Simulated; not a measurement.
**Point defect Al vacancy + O vacancy in corundum**

These are PBE, PAW (plane waves to 420 eV) values and carry that method's errors. Cell: 120 sites, 2×2×1; final energies on a 2×2×2 Γ-centred mesh. Sites at the start: the Al site; O 1.99 Å away. Finite-size correction: monopole term and site-potential alignment. Dielectric constants: PBE linear response of the host. Host gap at this level: 5.85 eV. Finite-size and sampling errors can reach tenths of an eV here. PBE underestimates the host's gap, which shifts levels and can delocalise carriers. Spin–orbit coupling is left out. Each state is the lowest found from its start.

Formation energies E_f are given with the Fermi level at the valence-band maximum. Chemical conditions: Al-rich (Δμ(Al) = 0.00 eV, Δμ(O) = -4.96 eV; only phases computed here count, gases as isolated molecules at 0 K); O-rich (Δμ(Al) = -7.45 eV, Δμ(O) = 0.00 eV; only phases computed here count, gases as isolated molecules at 0 K). Reference phases: Al: fcc Al, O: O2 molecule in a box.

| charge | moment (μB) | point group | largest move off a lattice site (Å) | image correction with alignment (eV) | E_f, Al-rich (eV) | E_f, O-rich (eV) | above the lowest spin state (eV) |
|---|---|---|---|---|---|---|---|
| +1 | 2.0 | C1 | 0.29 | -0.14 | 7.11 | 4.63 | 0.00 |
| +1† | not spin-polarised | – | 0.29 | -0.14 | – | – | 0.26 |
| 0 | 1.0 | C1 | 0.29 | 0.00 | 7.50 | 5.01 | 0.00 |
| 0 | 1.0 | C1 | 0.29 | 0.00 | 7.50 | 5.01 | 0.00 |
| −1 | not spin-polarised | C1 | 0.30 | 0.43 | 8.47 | 5.99 | 0.00 |
| −1 | 0.0 | C1 | 0.30 | 0.43 | 8.47 | 5.99 | 0.00 |

† A higher spin state that isn't settled.

Point groups are those of the whole cell at tolerances of 0.03 and 0.1 Å ("near" where only the looser one holds); none is given for unsettled states.

Starting moments that weren't kept: charge 0 began with 3 μB and ended with 1.0; charge −1 began with 2 μB and ended with 0.0.

Transition levels above the valence-band maximum: ε(+1/0) = 0.38 eV; ε(0/−1) = 0.98 eV. On the lower envelope of the bound states, inside the gap: (+1/0) at 0.38 eV; (0/−1) at 0.98 eV. Only charges +1, 0 and −1 were run. The oxygen vacancy can take up further electrons, so levels to more negative charges may lie higher in the gap.

Flagged in the runs: a host whose relaxation on this sampling wasn't shown to rest.

All states together cost very roughly 7 core-hours.
